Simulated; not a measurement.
Spinel CdAl2O4, treated with PBE-D3(BJ) (PAW).

The input as run:

Input:
```yaml
crystal:
  lattice:
    - [0.0, 4.2049326135, 4.2049326135]
    - [4.2049326135, 0.0, 4.2049326135]
    - [4.2049326135, 4.2049326135, 0.0]
  atoms:
    - { symbol: Al, position: [0.625, 0.125, 0.625] }
    - { symbol: Al, position: [0.125, 0.625, 0.625] }
    - { symbol: Al, position: [0.625, 0.625, 0.125] }
    - { symbol: Al, position: [0.625, 0.625, 0.625] }
    - { symbol: Cd, position: [0.0, 0.0, 0.0] }
    - { symbol: Cd, position: [0.25, 0.25, 0.25] }
    - { symbol: O, position: [0.3950483259, 0.8148550224, 0.3950483259] }
    - { symbol: O, position: [0.4351449776, 0.8549516741, 0.8549516741] }
    - { symbol: O, position: [0.3950483259, 0.3950483259, 0.8148550224] }
    - { symbol: O, position: [0.8549516741, 0.4351449776, 0.8549516741] }
    - { symbol: O, position: [0.3950483259, 0.3950483259, 0.3950483259] }
    - { symbol: O, position: [0.8549516741, 0.8549516741, 0.8549516741] }
    - { symbol: O, position: [0.8148550224, 0.3950483259, 0.3950483259] }
    - { symbol: O, position: [0.8549516741, 0.8549516741, 0.4351449776] }
basis:
  ecutwfc: 520
  ecutrho_ratio: 4
  xc_grid: 2
kpoints:
  mp_grid: { grid: [8, 8, 8] }
  band_path:
    path:
      - [0.0, 0.0, 0.0]
      - [0.071429, 0.0, 0.071429]
      - [0.142857, 0.0, 0.142857]
      - [0.214286, 0.0, 0.214286]
      - [0.285714, 0.0, 0.285714]
      - [0.357143, 0.0, 0.357143]
      - [0.428571, 0.0, 0.428571]
      - [0.5, 0.0, 0.5]
      - [0.625, 0.25, 0.625]
      - [0.375, 0.375, 0.75]
      - [0.321429, 0.321429, 0.642857]
      - [0.267857, 0.267857, 0.535714]
      - [0.214286, 0.214286, 0.428571]
      - [0.160714, 0.160714, 0.321429]
      - [0.107143, 0.107143, 0.214286]
      - [0.053571, 0.053571, 0.107143]
      - [0.083333, 0.083333, 0.083333]
      - [0.166667, 0.166667, 0.166667]
      - [0.25, 0.25, 0.25]
      - [0.333333, 0.333333, 0.333333]
      - [0.416667, 0.416667, 0.416667]
      - [0.5, 0.5, 0.5]
      - [0.5, 0.4375, 0.5625]
      - [0.5, 0.375, 0.625]
      - [0.5, 0.3125, 0.6875]
      - [0.5, 0.25, 0.75]
      - [0.5, 0.166667, 0.666667]
      - [0.5, 0.083333, 0.583333]
    npoints: 1
hamiltonian:
  xc: pbe
  dispersion: d3bj
  pseudopotentials: { kind: paw }
scf:
  occupations: { method: fermi_dirac, width: 0.01 }
  convergence: { dr2_threshold: 0.0000000014 }
output:
  forces: true
  stress: true
  eigenvalues: true
  write_bands: true
```

Excerpt of the program's output:

```
Crystal: 14 atoms, lattice volume = 148.699 Å³
Basis set: ecut = 520 eV, 4015 PW (Γ), exchange–correlation on 90×90×90 points (8 copies of the dense FFT grid, shifted against one another)
Bands: 64, of which v1, the nominal top of the filled ones, is band 50 counted from 1 (49 counted from 0)
Symmetry: 48 space group operations
Space group: Fd-3m (ITA 227), of the structure as read, at distance tolerance 5.3e-5 Å
k-points: 29 of 512
Functional: x = pbe(κ = 0.804, μ = 0.2195149727645171), c = pbe(β = 0.06672455060314922)
SCF iter   1: F=—  HF=-23215.690930 eV  |F-HF|=—  |Δ(HF+E_count)|=         —  Δρ=1.71e-3  dr2=1.27e-3
SCF iter   2: F=—  HF=-23215.690875 eV  |F-HF|=—  |Δ(HF+E_count)|=   5.51e-5  Δρ=7.85e-4  dr2=2.97e-4
  ...
SCF iter   6: F=—  HF=-23215.691202 eV  |F-HF|=—  |Δ(HF+E_count)|=   2.20e-7  Δρ=2.89e-6  dr2=9.27e-9
SCF iter   7: F=-23215.691202 eV  HF=-23215.691202 eV  |F-HF|=1.31e-10  |Δ(HF+E_count)|=   5.73e-9  Δρ=4.79e-7  dr2=3.46e-10
SCF 1 converged in 7 iterations: F = -23215.691202 eV  dr2 = 3.46e-10
SCF converged after 7 iterations
Free energy (F): -23215.691202 eV
Internal energy: -23215.691202 eV  (E = F + TS)
E sigma→0 (E₀):  -23215.691202 eV
Fermi energy:    9.931860 eV
--- Forces (eV/Å), atoms counted from 1 ---
  atom   1  Al     0.00000000     0.00000000    -0.00000000
  atom   2  Al     0.00000000    -0.00000000     0.00000000
  atom   3  Al     0.00000000    -0.00000000     0.00000000
  atom   4  Al     0.00000000     0.00000000     0.00000000
  atom   5  Cd     0.00000000     0.00000000     0.00000000
  atom   6  Cd     0.00000000    -0.00000000     0.00000000
  atom   7  O     -0.00229838     0.00229838    -0.00229838
  atom   8  O     -0.00229838     0.00229838     0.00229838
  atom   9  O     -0.00229838    -0.00229838     0.00229838
  atom  10  O      0.00229838    -0.00229838     0.00229838
  atom  11  O      0.00229838     0.00229838     0.00229838
  atom  12  O     -0.00229838    -0.00229838    -0.00229838
  atom  13  O      0.00229838    -0.00229838    -0.00229838
  atom  14  O      0.00229838     0.00229838    -0.00229838
--- Stress (GPa, compression-positive) ---
       -0.005553      -0.000000       0.000000
       -0.000000      -0.005553       0.000000
        0.000000      -0.000000      -0.005553
  P = ⅓ Tr σ = -0.0056 GPa (-0.056 kbar)
```

The program is an electronic-structure code.
